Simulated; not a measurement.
# GeI2 under a change: biaxial strain +2.43 %, plane normal [001], relaxed out of plane

Consider GeI2 in the CdI2 type structure (space group P-3m1, No. 164; a = 4.214 Å, c = 6.844 Å; a model cell). Axes: x lies along a and z along c of the hexagonal cell.

The change: biaxial strain +2.43 %, plane normal [001], relaxed out of plane (Cartesian); in-plane vectors clamped, the third vector and the atoms free.

Computed with plane-wave PAW DFT at the PBE-D3(BJ) level (unnamed code 420 eV), no SOC. Settings: 9×9×5 k-points, 0.05 eV Fermi–Dirac smearing.

Volume per atom: 36.14 Å³ (base 35.09 Å³)
Space group: P-3m1 (No. 164) (base P-3m1 (No. 164))
Shortest interatomic distance: 302.1 pm (base 299.9 pm)
Pressure (mean of the normal stresses, compression positive): -0.69 GPa (base 0.00 GPa)
Band gap: 1.83 eV (an upper bound: an edge found on the path is not a true extremum; the base alone) (base 1.91 eV)
Out-of-plane strain: -1.84 %
Ratio −ε⊥/ε∥: 0.76
Mean in-plane stress (compression positive): -1.0 GPa

Final structure (turned so that z lies along the plane normal):

```yaml
crystal:
  lattice:
    - [4.31670, 0.00000, 0.00000]
    - [2.15835, 3.73838, 0.00000]
    - [0.00000, 0.00000, 6.71846]
  atoms:
    - { symbol: Ge, position: [0.00000, 0.00000, 0.00000] }
    - { symbol: I, position: [0.33333, 0.33333, 0.25417] }
    - { symbol: I, position: [0.66667, 0.66667, 0.74583] }
```

Cost of the whole job for the changed cell (relaxation, final SCF and bands): roughly 40 core-seconds.

Spin-orbit coupling, missing from the scalar runs, can matter with I. Stability against distortions was not tested.
